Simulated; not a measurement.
Structure of molten IGZO (In9Ga9Zn9O36) (periodic cell): The frame is taken from the liquid, at a set temperature of 2300 K (mean kinetic temperature of the stretch 2132 K), run with the CHGNet potential and a short-range wall. O atoms were pushed apart under 1.9 Å during the dynamics, to hinder bonds among them. The volume is set by the preparation, not predicted. It is a model cell: composition and starting density were chosen by hand, and all elements were melted together. Levels lie close to the Fermi energy in this frame, and no moments were tried. The stretch lasted under a few ps.

```
CELL_PARAMETERS angstrom
      9.26442     0.00000     0.00000
      0.00000     9.26442     0.00000
      0.00000     0.00000     9.26442
ATOMIC_POSITIONS crystal
  In 0.38454 0.48385 0.97157
  In 0.63702 0.78944 0.98895
  In 0.67998 0.08153 0.17864
  In 0.58036 0.62888 0.61823
  In 0.40570 0.27546 0.69860
  In 0.33471 0.86060 0.80487
  In 0.95993 0.04650 0.36221
  In 0.56701 0.96070 0.48435
  In 0.01947 0.42681 0.02108
  Ga 0.90491 0.30493 0.71212
  Ga 0.33754 0.87192 0.15540
  Ga 0.95402 0.73687 0.62980
  Ga 0.67465 0.31011 0.50916
  Ga 0.71304 0.48769 0.15587
  Ga 0.30731 0.24992 0.10636
  Ga 0.07388 0.37366 0.43534
  Ga 0.66879 0.33515 0.92703
  Ga 0.02994 0.09979 0.00600
  Zn 0.26650 0.11279 0.40845
  Zn 0.76233 0.97536 0.81299
  Zn 0.26181 0.74552 0.46014
  Zn 0.05935 0.70761 0.27298
  Zn 0.00021 0.74111 0.96305
  Zn 0.14908 0.56534 0.75501
  Zn 0.77165 0.73777 0.33752
  Zn 0.46981 0.51769 0.30996
  Zn 0.12455 0.05857 0.72569
  O  0.65989 0.29231 0.25752
  O  0.45738 0.72588 0.45151
  O  0.15617 0.34044 0.63718
  O  0.62639 0.52349 0.99343
  O  0.41146 0.49572 0.73322
  O  0.70094 0.35282 0.71298
  O  0.39702 0.75609 0.01710
  O  0.19484 0.84256 0.28891
  O  0.75397 0.09620 0.44409
  O  0.90112 0.85019 0.37760
  O  0.35022 0.40886 0.18800
  O  0.74630 0.92510 0.62499
  O  0.59486 0.47595 0.47256
  O  0.62831 0.62813 0.24758
  O  0.85039 0.31750 0.99484
  O  0.94706 0.15241 0.82697
  O  0.10192 0.24212 0.27383
  O  0.49054 0.19517 0.50534
  O  0.36091 0.07996 0.19435
  O  0.13435 0.88865 0.94801
  O  0.87271 0.78496 0.80949
  O  0.94242 0.61980 0.12565
  O  0.19983 0.19006 0.94145
  O  0.15602 0.76269 0.65641
  O  0.11124 0.04852 0.51379
  O  0.11772 0.55494 0.38089
  O  0.91575 0.01212 0.11288
  O  0.50124 0.27136 0.94874
  O  0.34480 0.04833 0.67163
  O  0.62324 0.00762 0.94152
  O  0.88597 0.33682 0.51066
  O  0.51854 0.79132 0.72415
  O  0.93804 0.51886 0.78669
  O  0.16660 0.56438 0.96079
  O  0.55456 0.86179 0.23516
  O  0.79943 0.65590 0.55426
```

Calculation: PBE, scalar-relativistic without spin-orbit coupling (plane waves to 420 eV, PAW). Sampling: the zone centre alone; Fermi-Dirac width 0.1 eV; no spin polarisation. One k-point is coarse where levels lie close to the Fermi energy, as here: forces can move by some tenths of an eV/Å on a denser mesh.

What static pressure (without the ions' kinetic part) does the frame have on this sampling and cutoff?

8.67 GPa

Predict the force on each atom.


| atom | Fx | Fy | Fz |
|---|---|---|---|
| In1 | 0.88 | 2.89 | -1.29 |
| In2 | -1.34 | -1.79 | 0.77 |
| In3 | -0.82 | -0.29 | -0.53 |
| In4 | 1.08 | -2.15 | 0.08 |
| In5 | -1.29 | -0.85 | -0.15 |
| In6 | -1.57 | 0.47 | 0.97 |
| In7 | 0.45 | 2.97 | -1.21 |
| In8 | -0.78 | -0.37 | 0.54 |
| In9 | 0.96 | 1.05 | 0.53 |
| Ga10 | 0.83 | 3.47 | -0.88 |
| Ga11 | 0.55 | 2.15 | 1.63 |
| Ga12 | -0.91 | 0.29 | 0.50 |
| Ga13 | 1.18 | -2.55 | -1.72 |
| Ga14 | 2.93 | -2.92 | 2.71 |
| Ga15 | -0.62 | -5.18 | -0.22 |
| Ga16 | 0.08 | -0.21 | 1.09 |
| Ga17 | 3.21 | 0.80 | -3.45 |
| Ga18 | 2.95 | 0.36 | -2.43 |
| Zn19 | 1.49 | 0.41 | -0.84 |
| Zn20 | 2.00 | 0.71 | -1.39 |
| Zn21 | -0.81 | -0.52 | 1.24 |
| Zn22 | -2.48 | -0.58 | -1.07 |
| Zn23 | -0.26 | -0.23 | 0.35 |
| Zn24 | 0.27 | -1.62 | -1.86 |
| Zn25 | -4.50 | -3.66 | -0.44 |
| Zn26 | -0.63 | -0.05 | 1.73 |
| Zn27 | 0.20 | 0.73 | -0.92 |
| O28 | 0.67 | 1.29 | -1.19 |
| O29 | -0.11 | 0.59 | -0.18 |
| O30 | -0.03 | 0.21 | -0.52 |
| O31 | -1.26 | 1.52 | -2.87 |
| O32 | -0.75 | 0.30 | 1.38 |
| O33 | -0.44 | -1.37 | 1.88 |
| O34 | 1.09 | -1.28 | -2.07 |
| O35 | 1.70 | 1.77 | -0.41 |
| O36 | -0.79 | 0.64 | -0.80 |
| O37 | 3.99 | -0.25 | 1.07 |
| O38 | 0.35 | 2.90 | 0.58 |
| O39 | 0.11 | 0.52 | -1.80 |
| O40 | -1.48 | -0.08 | -1.25 |
| O41 | 1.37 | 0.83 | -0.24 |
| O42 | -2.64 | -1.43 | 1.61 |
| O43 | 0.14 | -2.50 | -1.67 |
| O44 | -0.07 | -0.06 | 0.10 |
| O45 | 0.18 | -0.32 | -0.75 |
| O46 | -0.10 | -0.47 | 0.82 |
| O47 | 1.32 | 2.23 | -0.31 |
| O48 | -0.82 | 1.05 | 1.28 |
| O49 | -1.87 | -0.57 | 0.05 |
| O50 | -0.09 | 1.37 | 1.40 |
| O51 | -0.11 | -0.68 | -0.65 |
| O52 | -0.05 | -0.24 | 1.20 |
| O53 | 1.04 | -0.40 | 1.41 |
| O54 | -3.38 | -1.32 | 3.50 |
| O55 | -5.08 | -1.50 | 0.13 |
| O56 | -0.68 | -0.35 | 1.49 |
| O57 | -0.58 | 0.81 | 2.39 |
| O58 | 0.59 | -0.42 | -0.13 |
| O59 | 0.57 | 2.17 | 2.72 |
| O60 | 1.22 | -1.53 | -0.17 |
| O61 | 2.72 | 0.43 | 0.09 |
| O62 | 0.83 | 3.48 | -0.40 |
| O63 | -0.54 | -0.65 | -1.42 |
(forces in eV/Å)
